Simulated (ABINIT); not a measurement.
```
LaCu2
1.0
    4.31319     0.00000     0.00000
   -2.15659     3.73533     0.00000
    0.00000     0.00000     3.86251
La Cu
1 2
Direct
  0.00000   0.00000   0.01294
  0.33333   0.66667   0.50000
  0.66667   0.33333   0.50000
```

Method of the run: PBEsol, PAW (JTH v2.0 PBE PAW, files made for PBE) (plane waves; ABINIT).

The set-up and first iterations of an ABINIT log for LaCu2 (P6mm, 3 atoms in the cell):

```
 Symmetries : space group P6 m m (#183); Bravais hP (primitive hexag.)

 -outvars: echo values of preprocessed input variables --------
            acell      8.1507486469E+00  8.1507486469E+00  7.2990917228E+00 Bohr
             ecut      3.00000000E+01 Hartree
           enunit           2
              ixc     -116133
         kptrlatt        4    0    0      0    4    0      0    0    4
          kptrlen      2.91963669E+01
            natom           3
            nband          33
           nbdbuf           2
            ngfft          45      45      36
          ngfftdg          60      60      54
             nkpt          12
            nstep          60
             nsym          12
           ntypat           2
           occopt           3
        pawecutdg      6.00000000E+01 Hartree
         pawxcdev           0
            rprim      1.0000000000E+00 -2.7600000000E-08  0.0000000000E+00
   [... lines left out ...]
           tsmear      3.67493254E-03 Hartree
            typat      1  2  2
           useylm           1
             xred      0.0000000000E+00  0.0000000000E+00  1.2945000007E-02
                       3.3333333333E-01  6.6666666667E-01  5.0000000000E-01
                       6.6666666667E-01  3.3333333333E-01  5.0000000000E-01
            znucl       57.00000   29.00000

== DATASET  1 ==================================================================

 Real(R)+Recip(G) space primitive vectors, cartesian coordinates (Bohr,Bohr^-1):
 R(1)=  8.1507486 -0.0000002  0.0000000  G(1)=  0.1226881  0.0708340  0.0000000
 R(2)= -4.0753741  7.0587555  0.0000000  G(2)=  0.0000000  0.1416680  0.0000000
 R(3)=  0.0000000  0.0000000  7.2990917  G(3)=  0.0000000  0.0000000  0.1370033
 Unit cell volume ucvol=  4.1994697E+02 bohr^3
 Angles (23,13,12)=  9.00000000E+01  9.00000000E+01  1.20000000E+02 degrees

 Coarse grid specifications (used for wave-functions):

 getcut: wavevector=  0.0000  0.0000  0.0000  ngfft=  45  45  36
         ecut(hartree)=     30.000   => boxcut(ratio)=   2.00036

 Fine grid specifications (used for densities):

 getcut: wavevector=  0.0000  0.0000  0.0000  ngfft=  60  60  54
         ecut(hartree)=     60.000   => boxcut(ratio)=   2.11112

   6.76067773E+03                                ecore*ucvol(ha*bohr**3)

_setup2: Arith. and geom. avg. npw (full set) are    3293.609    3293.576
--- !BeginCycle
solver: {iscf: 17, nstep: 60, nline: 4, wfoptalg: 10, }
tolerances: {tolwfr: 1.00E-16, }
...

     iter   Etot(hartree)      deltaE(h)  residm     nres2
 ETOT  1  -424.36373593511    -4.244E+02 3.739E+00 6.392E+02
 ETOT  2  -430.93126951101    -6.568E+00 1.409E+00 8.437E+02
 ETOT  3  -428.22713062190     2.704E+00 2.337E-01 1.636E+02
 ETOT  4  -427.99680975038     2.303E-01 4.816E-02 6.685E+01
 ETOT  5  -427.85925031178     1.376E-01 6.532E-03 3.231E+01
```

Problem. How does the run end?

Solution. The run ended unconverged after 60 iterations. Only the wavefunction criterion was missed: the largest residual, 9.566E-10, stayed above tolwfr = 1E-16. The total energy and the density had long settled, so the energy is usable at these settings. The log goes on:

```
   [... 51 lines left out ...]
 ETOT 57  -427.74759316256     6.821E-13 4.763E-09 9.269E-23
 ETOT 58  -427.74759316256     5.684E-14 1.393E-09 6.828E-23
 ETOT 59  -427.74759316256    -1.705E-13 3.269E-09 7.497E-24
 ETOT 60  -427.74759316256    -1.705E-13 9.566E-10 2.928E-23

 Cartesian components of stress tensor (hartree/bohr^3)
  sigma(1 1)=  1.02941447E-04  sigma(3 2)=  0.00000000E+00
  sigma(2 2)=  1.02941445E-04  sigma(3 1)=  0.00000000E+00
  sigma(3 3)=  6.38848134E-05  sigma(2 1)=  1.02134547E-13
 scprqt:  WARNING -
  nstep=   60 was not enough SCF cycles to converge;
  maximum residual=  9.566E-10 exceeds tolwfr=  1.000E-16

 ----iterations are completed or convergence reached----

 reduced coordinates (array xred) for    3 atoms
       0.000000000000      0.000000000000      0.012945000007
       0.333333333333      0.666666666667      0.500000000000
       0.666666666667      0.333333333333      0.500000000000
 cartesian forces (eV/Angstrom) at end:
    1     -0.00000000000000    -0.00000000000000    -0.19312196475467
    2     -0.00000000000000    -0.00000000000000     0.09656098237734
    3     -0.00000000000000    -0.00000000000000     0.09656098237734
 frms,max,avg= 7.8841712E-02 1.9312196E-01   0.000E+00  0.000E+00 -4.724E-04 e/A
 length scales=  8.150748646900  8.150748646900  7.299091722800 bohr
              =  4.313190416885  4.313190416885  3.862512983114 angstroms
   [... lines left out ...]
 Fermi (or HOMO) energy (hartree) =   0.18647   Average Vxc (hartree)=  -0.39671
 Fermi (or HOMO) energy (eV) =   5.07423   Average Vxc (eV)= -10.79516
   [... lines left out ...]
local_psp           : -3.05043333716022E+02
internal            : -4.27745091497598E+02
'-kT*entropy'       : -2.50166497272460E-03
total_energy        : -4.27747593162571E+02
total_energy_eV     : -1.16396039527378E+04
...

-Cartesian components of stress tensor (GPa)         [Pressure= -2.6456E+00 GPa]
- sigma(1 1)=  3.02864141E+00  sigma(3 2)=  0.00000000E+00
- sigma(2 2)=  3.02864137E+00  sigma(3 1)=  0.00000000E+00
- sigma(3 3)=  1.87955578E+00  sigma(2 1)=  3.00490161E-09

 Calculation completed.
```

The starting cell comes from a database of computed structures (which also holds hypothetical and non-ambient phases and stackings), without a prior relaxation at this level. Its lattice was rescaled by up to half a per cent. One atom was moved a little off its site on purpose. The potentials were made for another functional than the one used.

The run was DFT, PBEsol, plane waves, PAW (JTH v2.0 PBE PAW, files made for PBE). Main settings of its input:

| key | value |
|---|---|
| pseudos | [La.GGA_PBE-JTH.xml, Cu.GGA_PBE-JTH.xml] |
| ecut | 30 Ha |
| pawecutdg | 60 Ha |
| pawxcdev | 0 |
| ixc | -116133 |
| occopt | 3 |
| tsmear | 0.1 eV |
| ngkpt | 4 4 4 |
| nshiftk | 1 |
| shiftk | 0 0 0 |
| potentials | JTH v2.0 PBE PAW |
| nband | 33 |
